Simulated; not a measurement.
The parent structure is Y in the hcp (Mg type) structure (space group P6_3/mmc, No. 194; a = 3.6523 Å, c = 5.7029 Å; relaxed with 0.1 eV smearing). Axes: x lies along a and z along c of the hexagonal cell.

Level of theory: PBE (plane waves to 420 eV, PAW, without spin-orbit coupling).

One thing is altered: tensor shear ε_xz = +1.14 % (engineering shear γ = 0.0228), atoms relaxed at fixed cell.

Task: Predict the stress tensor and what it implies for the stiffness.

Result: Stress of the strained cell less that of the base (GPa, compression positive):
```
    0.0     0.0    -0.6
    0.0     0.0     0.0
   -0.6     0.0     0.0
```

Then −Δσ/γ with γ = 2ε = 0.0228 gives relaxed-ion elastic constants: C55 ≈ 25 GPa.

Whether these cells are dynamically stable was not tested. The final runs are not spin-polarised.

The program is a quantum-chemistry and plane-wave code.
